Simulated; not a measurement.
System: MgCO3 (R-3c, No. 167). Method: r²SCAN+rVV10 (plane waves, PAW).

Run with plane-wave cutoff 560 eV, 10×10×10 k mesh, Fermi–Dirac smearing 0.01 eV, scalar-relativistic PAW data made under PBE.

Properties against volume:

Shape and atoms are relaxed at each volume.

```
V (Å³/atom)  P (GPa)  direct gap at Γ (eV)  smallest gap on the k mesh (eV)   c (Å)
-----------  -------  --------------------  -------------------------------  ------
8.805           5.28                 6.442                            5.871  14.530
8.988           2.49                 6.465                            5.844  14.691
9.172           0.00                 6.488                            5.817  14.849
9.355          -2.22                 6.510                            5.787  15.006
9.539          -4.20                 6.532                            5.755  15.161
```

The fundamental gap (5.81 eV at the equilibrium volume, with added k points) lies elsewhere than Γ–Γ.

Note: the bulk modulus comes from volumes at which shape and atoms were relaxed.
